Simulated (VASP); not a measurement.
**InP: energy against strain**

InP (zinc blende, F-43m, 25.380 Å³/atom at rest, cube axes along x, y and z) under a strain ε along a cube axis (axis z), the other axes held. PBEsol in VASP (plane waves, PAW), 480 eV, 10×10×10 Γ-centred mesh, Gaussian smearing 0.05 eV; ions are relaxed within the symmetry of each cell.

Here s stands for strain and y for E less E0.

| strain (%) | E less E0 (meV/atom) |
|---|---|
| -3.00 | ? |
| -1.50 | 1.86 |
| -1.00 | 0.86 |
| -0.50 | 0.24 |
| 0.00 | 0.00 |
| 0.50 | 0.14 |
| 1.00 | 0.64 |
| 1.50 | 1.52 |

Q: Using a parabola, estimate the missing y at s = -3.00 from the other rows, showing the fit.

A: Least squares gives y = 0.001 - 0.1114·s + 0.7505·s². Residuals (row less fit): 0.003, -0.003, -0.004, -0.001, 0.007, 0.000, -0.003; standard error 0.005 (degrees of freedom: 4). Twice the quadratic coefficient over the volume, 2 × 0.7505 meV × 10⁴ × 0.1602 / 25.380 Å³, is the elastic constant C11 = 95 ± 0.3 GPa. At the withheld row, y = 0.001 - 0.1114 × (-3.0) + 0.7505 × (-3.0)² = 7.090 meV/atom. The calculation gives 7.20 meV/atom, 0.110 meV/atom above the prediction (1.5 % of the range of y in the table). The row lies outside the fitted rows, so this is an extrapolation. The fitted rows scatter only by rounding.

One order more, fitted to all 13 runs of the series, follows each within 0.01, so the miss is the next term of a smooth law. Rows are the converged runs of the series near zero and its far end; series whose fitted rows scatter by over a few per cent of the range, as at a crossing or softening among them, aren't shown in this form. Most that stay on the fit to the last digits aren't either.
